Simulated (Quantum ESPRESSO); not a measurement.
## A short convergence ladder for HgS (F-43m, 2 atoms in the cell)

```yaml
crystal:
  lattice:
    - [0.00000, 2.91038, 2.91038]
    - [2.91038, 0.00000, 2.91038]
    - [2.91038, 2.91038, 0.00000]
  atoms:
    - { symbol: Hg, position: [0.00000, 0.00000, 0.00000] }
    - { symbol: S, position: [0.25000, 0.25000, 0.25000] }
```

Base method: PBE, PseudoDojo standard norm-conserving (PBE) pseudopotentials (plane waves; Quantum ESPRESSO).

Base settings: ecutwfc = 70 Ry; occupations = smearing; smearing = fd; degauss = 0.0036749 Ry; potentials = {Hg: Hg.upf, S: S.upf}; K_POINTS = automatic 7 7 7 0 0 0; conv_thr = 1e-10 Ry; mixing_beta = 0.7.

**Zone-centre phonons against the cutoff**

In this ladder: ph.x.tr2_ph = 1e-14; ph.x.fildyn = dyn.G; dynmat.x.fildyn = dyn.G; dynmat.x.asr = simple.

The mesh stays at the base's, so the ladder's end is converged at best in this setting alone.

Frequencies are those of the unrelaxed cell, without the LO-TO term of polar crystals.

Only quantities that move along the ladder and can be compared are tabulated.

| ecutwfc | highest zone-centre frequency (cm⁻¹) |
|---|---|
| 35 Ry | 197.6 |
| 49 Ry | 187.5 |
| 70 Ry | 187.2 |
| 84 Ry | 187.2 |

Coarsest ecutwfc that holds the highest zone-centre frequency within 5 cm⁻¹ of the last step, with all finer ones: 49 Ry; the step before is off by 10 cm⁻¹.

On the base run: the starting cell has typed, rounded lattice constants, without a prior relaxation at this level. Its lattice was rescaled by up to half a per cent. In the base run, with a pressure of about 5 GPa the cell is away from its equilibrium volume at this level. The run gives no clean gap (levels at the Fermi energy touch, overlap or are partly filled at this smearing), which alone does not show that the compound is a metal.
